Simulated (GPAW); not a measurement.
A user runs GPAW on a bilayer of WS₂ on WSe₂ with vacuum along c (overall formula WSeS, P3m1, 6 atoms in the cell) and asks whether the run is sound. The aim is a self-consistent single point with DFT LDA (Perdew-Wang 92), plane waves, GPAW PAW datasets LDA (gpaw-data 1.0.1).

Cell that was meant: a = 3.2089 Å, b = 3.2089 Å, c = 22.5001 Å, α = 90.00°, β = 90.00°, γ = 120.00°.

Part of the input:

```python
                                [0.333333, 0.666667, 0.218100]],
              pbc=True)

calc = GPAW(mode={'name': 'pw', 'ecut': 80},
            xc='LDA',
            kpts={'size': (6, 6, 1), 'gamma': True},
            occupations={'name': 'fermi-dirac', 'width': 0.02},
```

The program printed (abridged):

```
Input parameters:
  convergence: {bands: -4,
                forces: 0.001}
  kpts: {gamma: True,
         size: (6, 6, 1)}
  maxiter: 100
   [... lines left out ...]
   5 S     -0.000002    1.852635    4.907272    ( 0.0000,  0.0000,  0.0000)

Unit cell:
           periodic     x           y           z      points  spacing
  1. axis:    yes    3.208856    0.000000    0.000000     7     0.3970
  2. axis:    yes   -1.604428    2.778951    0.000000     7     0.3970
  3. axis:    yes    0.000000    0.000000   22.500099    48     0.4688

  Lengths:   3.208856   3.208856  22.500099
  Angles:   90.000000  90.000000 119.999998

Effective grid spacing dv^(1/3) = 0.4402
     iter     time        total  log10-change:
                         energy   eigst   dens  force
iter:   1 --:--:--    -2.297830   +0.04
iter:   2 --:--:--     0.320071   -1.31  -0.91
iter:   3 --:--:--     9.685493   -0.90  -0.93
iter:   4 --:--:--     6.785684   -1.37  -1.01
iter:   5 --:--:--    13.147062   -0.69  -1.03
iter:   6 --:--:--    13.299124   -1.67  -1.36
iter:   7 --:--:--    13.862100   -1.45  -1.31
iter:   8 --:--:--    13.888637   -1.72  -1.62
iter:   9 --:--:--    14.101180   -2.27  -1.59
iter:  10 --:--:--    14.103175   -2.63  -2.10
   [... lines left out ...]
iter:  13 --:--:--    14.120389c  -3.66  -2.36
iter:  14 --:--:--    14.120981c  -4.86  -2.54
iter:  15 --:--:--    14.121595c  -4.32  -2.58
   [... 7 lines left out ...]
iter:  23 --:--:--    14.122364c  -6.50  -3.62
iter:  24 --:--:--    14.122365c  -6.74  -3.67
iter:  25 --:--:--    14.122370c  -7.19  -3.70
iter:  26 --:--:--    14.122374c  -6.98  -3.93
iter:  27 --:--:--    14.122377c  -7.41c -4.11c
iter:  28 --:--:--    14.122378c  -8.20c -4.34c -2.72
iter:  29 --:--:--    14.122379c  -7.62c -4.42c -2.30
iter:  30 --:--:--    14.122380c  -8.41c -4.75c -3.10c
Converged after 30 iterations.

Dipole moment: (-7.305560, 4.217867, -0.653493) |e|*Ang

Energy contributions relative to reference atoms: (reference = -1030715.727595)

Kinetic:       -703.216924
Potential:     +709.153312
External:        +0.000000
XC:              +5.059684
Entropy (-ST):   -0.000000
Local:           +3.126308
SIC:             +0.000000
--------------------------
Free energy:    +14.122380
Extrapolated:   +14.122380

Showing only first 2 kpts
 Kpt  Band  Eigenvalues  Occupancy
  0    24      2.77068    2.00000
  0    25      2.77197    2.00000
  0    26      4.87167    0.00000
  0    27      4.87381    0.00000

  1    24      1.97767    2.00000
  1    25      2.30228    2.00000
  1    26      4.75008    0.00000
  1    27      5.00852    0.00000

   [... lines left out ...]
Fermi level: 4.17093
Gap: 0.538 eV
Direct gap: 1.136 eV
   [... lines left out ...]
  1 W    -0.00000   -0.00000   -0.04178
  2 Se    0.00000   -0.00000    1.62540
  3 Se   -0.00000    0.00000   -1.78394
  4 S     0.00000    0.00000   -0.91602
  5 S    -0.00000   -0.00000    1.04284

Stress tensor:
     0.700840    -0.000000     0.000000
    -0.000000     0.700840    -0.000000
     0.000000    -0.000000     0.693991
Stress (GPa, Voigt): [112.2869 112.2869 111.1897  -0.       0.      -0.    ]
```

Q: Is anything amiss in this input, and did it matter?

A: The run is not sound. The fault is a basis or grid far too coarse for these potentials. Far below the cutoff that the potentials were made for, the basis cannot represent the orbitals near the nuclei, and energies, forces and above all the stress go wrong. To fix it, restore the cutoff that the potentials need and check convergence. The run converged in 30 iterations without an error; against the sound input the free energy goes up by 10.3 eV/atom, the pressure goes from -0.36 to -111.9 GPa, the largest force goes from 0.291 to 1.784 eV/Å and the gap on the mesh goes from 0.874 to 0.538 eV.

The sound input it was made from differs as follows (other fixes are possible):
```diff
-calc = GPAW(mode={'name': 'pw', 'ecut': 80},
+calc = GPAW(mode={'name': 'pw', 'ecut': 550},
```

With that input, the run converged in 35 iterations: free energy E − TS (from the program's reference atoms) -47.6827 eV; top of the valence band (on the code's own zero) 2.39 eV; gap on the k-point mesh 0.87 eV; pressure -0.36 GPa; largest force (vector length) 0.291 eV/Å (DFT LDA (Perdew-Wang 92), plane waves, GPAW PAW datasets LDA (gpaw-data 1.0.1)).

On the sound input: the starting cell comes from a database of computed structures (which also holds hypothetical and non-ambient phases and stackings), without a prior relaxation at this level. Its lattice was rescaled by a random factor within 2.5 % of one. Spin-orbit coupling is off. The pressures are averages over the whole cell, vacuum included.
